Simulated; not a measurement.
A computed series for Hf: response to strain

The reference is Hf in the hcp (Mg type) structure (space group P6_3/mmc, No. 194; a = 3.204 Å, c = 5.072 Å; relaxed with 0.1 eV smearing). Axes: x lies along a and z along c of the hexagonal cell.

Strains are applied to the cell and any free atomic positions relax.

Levels (PAW, earlier PAW set): PBE (420 eV, no spin-orbit coupling); r2SCAN (500 eV, no SOC).

The base cell above is that of PBE; each level relaxes its own structures.

Notes on the quantities. pressure: mean of the normal stresses, compression positive.

```tsv
case	pressure, PBE	pressure, r2SCAN
isotropic strain −1.32 %	4.6 GPa	4.7 GPa
isotropic strain +3.51 %	-9.2 GPa	-9.6 GPa
uniaxial strain ε_xx = +0.91 %	-0.9 GPa	-1.0 GPa
```

The two levels differ by at most about 0.4 GPa. They put the cases in the same order.

No phonon test of stability was made. The final runs are not spin-polarised.
